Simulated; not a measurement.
Base system: BaO in the rock salt structure (space group Fm-3m, No. 225).

```
BaO
1.0
    0.00000     2.74493     2.74493
    2.74493     0.00000     2.74493
    2.74493     2.74493     0.00000
Ba O
1 1
Direct
  0.00000   0.00000   0.00000
  0.50000   0.50000   0.50000
```

Levels (PAW): PBEsol (420 eV, no spin-orbit coupling); HSE06 (420 eV, scalar-relativistic without spin-orbit coupling).

Its gap is 1.84 eV with PBEsol and 3.22 eV with HSE06.

Perturbation: every Ba is replaced by Ca, then cell and atoms are relaxed.

With PBEsol the gap becomes 3.54 eV.

Problem. If the HSE06 correction stayed the same, what would the HSE06 gap be, and what does the HSE06 run give?

Solution. A rigid correction of +1.38 eV gives 4.92 eV. The HSE06 run gives 5.31 eV, so the correction itself changes by +0.39 eV.

Single points use the geometry relaxed with PBEsol. HSE06 gaps are upper bounds (no full band path). No phonon test of stability was made.
